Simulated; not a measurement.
Cells marked so need not be the phases stable at ambient conditions, and some may be hypothetical.

No gap correction and no spin-orbit coupling; mid-gap values are interpolated between computed energies.

A. MoSe₂ (P6_3/mmc, 6 atoms a cell, 19.7 Å³ an atom, 3 GPa at this level), along the normal of (001)
B. CdTe (P6_3mc, wurtzite, not sure to be the ambient phase, 4 atoms a cell, 35.3 Å³ an atom), along the normal of (001)
C. ZnO (P6_3mc, wurtzite, 4 atoms a cell, 11.8 Å³ an atom), along the normal of (100)

### Question
Put the candidates in order of mid-gap decay constant of the slowest evanescent state, lowest first, for r2SCAN.

### Answer
B (0.08 1/Å), C (0.13 1/Å), A (0.20 1/Å)
